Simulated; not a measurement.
## GaN under a change: x(In) = 0.75, 8 atoms, P3m1

Base system: GaN in the wurtzite structure (space group P6_3mc, No. 186; a = 3.183 Å, c = 5.184 Å).

The other end (x = 1) is InN in the wurtzite structure (space group P6_3mc, No. 186): 15.59 Å³/atom, gap 0.07 eV.

Modification: a fraction x = 0.75 of the Ga sites is given to In, ordered in a cell of 8 atoms (starting symmetry P3m1) and fully relaxed.

Level of theory: Kohn–Sham DFT with the r2SCAN functional, run with PAW and 500 eV plane waves, no spin-orbit coupling. Settings: 11×11×3 k-points, 0.05 eV Fermi–Dirac smearing, for the changed cell.

| quantity | base | changed | shift |
|---|---|---|---|
| volume per atom | 11.37 Å³ | 14.54 Å³ | +3.165 Å³ |
| shortest interatomic distance | 1.946 Å | 1.927 Å | -0.019 Å |
| band gap | 2.35 eV | 0.28 eV | -2.07 eV |
| gap character (in this cell's own zone, which can be folded) | direct at Γ | direct at Γ | – |
| electron mass | 0.17 mₑ along c, 0.19 mₑ across (at Γ) | 0.050 mₑ along c, 0.038 mₑ across (at Γ) | – |
| valence-band top at Γ (three highest levels, from the VBM) | 0.00, 0.00, -0.04 eV | 0.00, 0.00, -0.20 eV | – |
| mixing energy (to 0.01 eV only: unlike meshes or grids) | – | +0.06 eV/atom | – |
| bowing parameter b of this ordering, from Eg = [1−x] Eg[0] + x Eg[1] − b x [1−x] | – | 1.9 eV | – |
| mean first-shell distances | – | Ga–N 2.035 Å (end compound 1.946 Å), In–N 2.142 Å (end compound 2.161 Å) | – |

Final structure:

```xyz
8
Lattice="3.4550 0.0000 0.0000 -1.7275 2.9921 0.0000 0.0000 0.0000 11.2493" Properties=species:S:1:pos:R:3 pbc="T T T"
In     0.0000     1.9947     0.1009
In     0.0000     1.9947     5.5095
In     1.7275     0.9974     8.4288
Ga     1.7275     0.9974     2.8382
N      0.0000     1.9947     7.6678
N      0.0000     1.9947     2.2831
N      1.7275     0.9974    10.5868
N      1.7275     0.9974     4.7652
```

These are small ordered cells, not random alloys; other orderings at the same x differ. Effective masses come from finite differences of ±0.01 Å⁻¹. No phonon test of stability was made. A zero or small gap of In3GaN4 and InN can be the functional's error rather than a property of the material. k-point labels follow each cell's own Brillouin zone.
